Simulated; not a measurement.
A relaxed cell of amorphous alumina (Al40O60) (2.87 g/cm³) is scaled in volume and its atoms relax again. Method: PBE, scalar-relativistic without spin-orbit coupling (plane waves to 420 eV, PAW). Sampling: the zone centre alone; Fermi-Dirac width 0.02 eV; no spin polarisation.

It comes from a melt-quench run on a machine-learned potential (CHGNet), relaxed afterwards by DFT. O atoms were pushed apart under 1.9 Å during the dynamics, to hinder bonds among them. The hot cell started wider than the set density and was brought back towards it in steps. It is the lowest in DFT energy of 8 quenches. It is a model cell: composition and starting density were chosen by hand, and all elements were melted together. No dispersion term was used. Its density stayed at the set value of 2.875 g/cm³. Cooling (nominally 140 K/ps over its main leg) ran many orders faster than in experiment, which tends to leave more defects and strain. One small periodic cell is one sample of the glass; other quenches scatter about these values. The volume was held where the preparation left it and the shape relaxed, at a PBE pressure of -3.4 GPa (tension). Stress components on the final sampling reach 3.4 GPa.

Bonds are counted up to Al-Al 2.66 Å, Al-O 2.36 Å, O-O 1.58 Å. Two cations that share two anions don't count as bonded, nor two that share one unless they lie closer than Al-Al 2.59 Å.

Unscaled, the mean coordination (metal atoms count anions alone where O, N, F or Cl are present) is Al 4.47, O 2.98.

Task: Give density, energy change, pressure and coordination after each scaling: volume changed by -9 % and by +6 %, each from the unscaled cell.

Result: 
```json
[
 {"volume change": "-9 %", "density (g/cm3)": "3.16", "energy change (meV/atom)": "+11", "pressure (GPa)": "7.0", "coordination Al": "4.53", "coordination O": "3.02"},
 {"volume change": "+6 %", "density (g/cm3)": "2.71", "energy change (meV/atom)": "+27", "pressure (GPa)": "-7.5", "coordination Al": "4.38", "coordination O": "2.92"}
]
```
